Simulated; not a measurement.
Here is the system:

```
CELL_PARAMETERS angstrom
      0.00000     2.96746     3.12770
      2.96746     0.00000     3.12770
      2.96746     2.96746     0.00000
ATOMIC_POSITIONS crystal
  In 0.75000 0.75000 0.75000
  As 0.00000 0.00000 0.00000
```

Computed with PBEsol, rigid bands (plane waves, PAW, scalar-relativistic). Condition of this run: biaxial stress xx = yy = 2 GPa (compression positive) (the target of the relaxation). Geometry: cell and atoms relaxed with PBEsol, then loaded as said.

### Question
Is this a good metal at this level?

### Answer
No. The bands only touch at this level, with no gap between them, but r2SCAN opens one on the same cell, so the missing gap may be the functional's error (that test had no spin-orbit coupling). N(E_F) = 0.0041 states/eV a cell at 300 K and the Drude plasma energy along the best axis is 0.23 eV, against 9 to 13 eV for Cu, Ag and Al at such levels. Both small values are rough: they hang on the temperature, the broadening (0.025 eV) and the 14 × 14 × 14 k-mesh, which resolves no Fermi surface here.

Spin-orbit coupling is left out; it can open or close a small gap.
